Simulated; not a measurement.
Results of r²SCAN+rVV10 (plane waves, PAW) for ZnTe (within 0.1 Å of F-43m, No. 216, 6 atoms in the cell; start mp-571195).

Settings: plane-wave cutoff 560 eV, 12×12×4 k mesh (along the axes of the cell as run), Fermi–Dirac smearing 0.01 eV, scalar-relativistic PAW data made under PBE.

Cell (relaxed at this level):

```xyz
6
Lattice="4.3010 0.0000 0.0000 -2.1505 3.7248 0.0000 0.0000 0.0000 10.5347" Properties=species:S:1:pos:R:3 pbc="T T T"
Zn     1.4339     2.4827     7.3041
Zn     1.4339     0.0004     0.2809
Zn     3.5836     1.2416     3.7925
Te     1.4333     2.4832     4.6703
Te    -0.7166     3.7244     8.1819
Te    -0.7166     1.2419     1.1588
```

Estimate the band gap that the calculation returns.


band gap: 1.83 eV

Spin–orbit coupling is not included; with these elements it can move the gap by several tenths of an eV or more.

Computed values are for the static lattice.

A start named mp-… is a Materials Project structure, which need not be a measured phase.
